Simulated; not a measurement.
An H-capped Sn nanowire along [112], 24 atoms a period besides the caps, stretched and compressed along its axis from its relaxed period of 8.171 Å, atoms relaxed at each length.

All values below come from PBE (plane waves to 420 eV, PAW). Mesh 1×1×4. No spin polarisation. Periodic along z alone, with about 11 Å of vacuum beside it. An idealised model, cut from the diamond lattice of grey tin (α-Sn). One short period limits how it can rearrange; lower forms weren't sought. Values not marked SOC lack spin–orbit coupling. Buckling under compression is shut out by the short period. Energies are free energies at a Fermi–Dirac width of 0.02 eV, from the unstrained cell.

```json
[
 {"strain (%)": "-3.0", "energy (meV a period)": "+83", "axial force (nN)": "-1.13", "PBE gap (eV)": "1.43"},
 {"strain (%)": "-1.5", "energy (meV a period)": "+18", "axial force (nN)": "-0.50", "PBE gap (eV)": "1.39"},
 {"strain (%)": "0.0", "energy (meV a period)": "0", "axial force (nN)": "0.00", "PBE gap (eV)": "1.34"},
 {"strain (%)": "+1.5", "energy (meV a period)": "+24", "axial force (nN)": "+0.63", "PBE gap (eV)": "1.30"},
 {"strain (%)": "+3.0", "energy (meV a period)": "+96", "axial force (nN)": "+1.22", "PBE gap (eV)": "1.23"},
 {"strain (%)": "+6.0", "energy (meV a period)": "+369", "axial force (nN)": "+2.36", "PBE gap (eV)": "1.10"}
]
```

The slope of the force at zero strain is 38 nN.
